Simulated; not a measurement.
## V_W+V_Se (monolayer 1H WSe2 host)

Computed with PBE, PAW (plane waves to 420 eV). A supercell of 48 sites (4×4×1 repeats of a cell of 3 atoms) was used; the energies come from a 3×3×1 Γ-centred sampling of its zone. Sites at the start: the W site; Se 2.55 Å away. A cell of this size leaves errors of a few tenths of an eV.  Spin–orbit coupling is left out, which matters for these heavy elements. Each state is the lowest found from its start.

Formation energies E_f are those of the neutral cell. Chemical conditions: Se-rich (Δμ(Se) = 0.00 eV, Δμ(W) = -1.68 eV; only phases computed here count, gases as isolated molecules at 0 K); W-rich (Δμ(Se) = -0.84 eV, Δμ(W) = 0.00 eV; only phases computed here count, gases as isolated molecules at 0 K). Reference phases: Se: trigonal Se, W: bcc W.

The name describes the start.

```
charge         moment (μB)  point group  largest move off a lattice site (Å)  E_f, Se-rich (eV)  E_f, W-rich (eV)  above the lowest spin state (eV)
------  ------------------  -----------  -----------------------------------  -----------------  ----------------  --------------------------------
0       not spin-polarised           C1                                 0.57               4.56              5.40                              0.00
0                      0.0           C1                                 0.57               4.56              5.40                              0.00
```

Point groups are those of the whole cell at tolerances of 0.03 and 0.1 Å ("near" where only the looser one holds); none is given for unsettled states.

Starting moments that weren't kept: charge 0 began with 2 μB and ended with 0.0.

All states together cost very roughly 13 core-hours.
